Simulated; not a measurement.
Given:

```
Al2O3
1.0
    4.80503     0.00000     0.00000
   -2.40252     4.16128     0.00000
    2.40251     1.38709     4.37208
Al O
4 6
Cartesian
  2.40251   4.16128   1.93989
  2.40251   1.38709   2.43219
  0.00000   2.77419   0.24615
  4.80503   2.77419   4.12593
  3.13802   2.88734   3.27906
  1.66701   2.66103   1.09302
  5.54054   1.27393   3.27906
 -0.73551   4.27444   1.09302
  0.93150   4.16128   3.27906
  3.87353   1.38709   1.09302
```

Space group of this cell: R-3c, corundum. The cell is taken as given; by r2SCAN its mean pressure is -6.9 GPa.

Level of theory: r2SCAN (plane waves, PAW).

The current runs along the normal of the first two printed vectors; no spin-orbit coupling. Scaled by the factor s: both lengths across the current (ions clamped). The meshes follow the cell: 10×10×10 and 12×12 across at s = 0.98, 8×8×8 and 12×12 across at s = 1.00, 8×8×8 and 12×12 across at s = 1.02.

```json
[
 {"s": "0.98", "mean pressure (GPa)": "3.4", "slowest mid-gap decay constant κ (1/Å)": "?"},
 {"s": "1.00", "mean pressure (GPa)": "-6.9", "slowest mid-gap decay constant κ (1/Å)": "0.392"},
 {"s": "1.02", "mean pressure (GPa)": "-15.5", "slowest mid-gap decay constant κ (1/Å)": "0.372"}
]
```

Take the slope of the slowest mid-gap decay constant κ against ln s from the two given rows, extrapolate to s = 0.98, and say what the run there gives.

Slope = (0.372 − 0.392) / ln 1.02 = -1.01 1/Å. The line gives 0.392 + (-1.01) × ln 0.98 = 0.412 1/Å. The run gives 0.410 1/Å, which agrees with the line: the small difference is no larger than what rounding and the energy grid near mid-gap can cause.
